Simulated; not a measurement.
# A computed series for Be2C: pressure series

Start from Be$_{2}$C (space group Fm-3m, No. 225; a = 4.311 Å).

Cell and atoms are relaxed at each pressure.

Level of theory: PBEsol, no spin-orbit coupling.

| pressure (GPa) | volume per atom (Å³/atom) |
|---|---|
| -2 | 6.741 |
| 0 | 6.675 |
| 0.9 | 6.646 |
| 2.1 | 6.609 |
| 4.5 | ? |
| 9 | 6.409 |
| 15 | 6.254 |
| 22.5 | 6.082 |
| 30 | 5.928 |

Problem. Fit the third-order Birch–Murnaghan form P(V) = (3B₀/2)[(V₀/V)^(7/3) − (V₀/V)^(5/3)]·[1 + (3/4)(B₀′ − 4)((V₀/V)^(2/3) − 1)] (squares taken in P) to the rows shown and predict the withheld row.

Solution. Least squares on the printed values gives V₀ = 6.675 Å³/atom, B₀ = 206 GPa, B₀′ = 3.5; this predicts 6.536 Å³/atom, and the run gives 6.536 Å³/atom, in agreement.

Load acts through the strain it causes; cell and atoms are relaxed under it. No phonon test of stability was made. No other phases were tried under pressure.
